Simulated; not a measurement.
For Os (P6_3/mmc), PBEsol, DFPT electron-phonon coupling, linearised Boltzmann equation run with an electronic-structure code gives a transport coupling λ_tr = 0.480 and a Drude plasma energy ħω_p = 8.09 eV along x (a = (2.73, 0.00, 0.00) Å; b = (-1.36, 2.36, 0.00) Å; c = (0.00, 0.00, 4.31) Å).

Problem. Estimate the resistivity at 300 K from the high-temperature formula ρ = 2π λ_tr k_B T / (ħ ε₀ ω_p²), and say how the full Boltzmann solution compares.

Solution. The scattering rate is 1/τ = 2π λ_tr k_B T/ħ = 1.18e14 s⁻¹ and ω_p = 1.23e16 s⁻¹, so ρ ≈ 8.86 μΩ·cm. The Boltzmann solution gives 8.00 μΩ·cm, 0.90 times the estimate.

A metal at this level (no band gap). Only scattering by harmonic phonons is included (no impurities, grain boundaries, electron-electron scattering or thermal expansion). Spin-orbit coupling is left out, which matters with elements this heavy. Halving the electron mesh (28x28x16) moves the resistivity by up to 2 % at 300 K, the transport coupling by up to 2 %. Smearing 0.20 eV; phonons on a 6x6x3 q mesh, which this run doesn't test.
